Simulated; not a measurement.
**NaF, response to strain**

Consider NaF in the rock salt structure (space group Fm-3m, No. 225).

```xyz
2
Lattice="0.0000 2.3506 2.3506 2.3506 0.0000 2.3506 2.3506 2.3506 0.0000" Properties=species:S:1:pos:R:3 pbc="T T T"
Na     0.0000     0.0000     0.0000
F      2.3506     2.3506     2.3506
```

Cartesian axes are those of the cell as printed.

Strains are applied to the cell and any free atomic positions relax; under biaxial strain the out-of-plane vector relaxes too.

Method: PBE/PAW, scalar-relativistic without spin-orbit coupling.

Notes on the quantities. energy relative to the base: free energy F.

| biaxial strain, plane normal [111], relaxed out of plane (%) | energy relative to the base (meV/atom) |
|---|---|
| -2.5 | 4.8 |
| -2.08 | 3.3 |
| -1.67 | 2.1 |
| -1.25 | 1.2 |
| -0.83 | 0.5 |
| -0.42 | ? |
| 0 | 0.0 |

Problem. Fit ΔE = Aε² + Bε³ (ε in %) to the rows shown and predict the withheld row.

Solution. Least squares on the printed values gives A = 0.737 and B = -0.012 meV/atom (largest residual 0.0 meV/atom); this predicts 0.1 meV/atom, and the run gives 0.1 meV/atom, in agreement.

Whether these cells are dynamically stable was not tested.
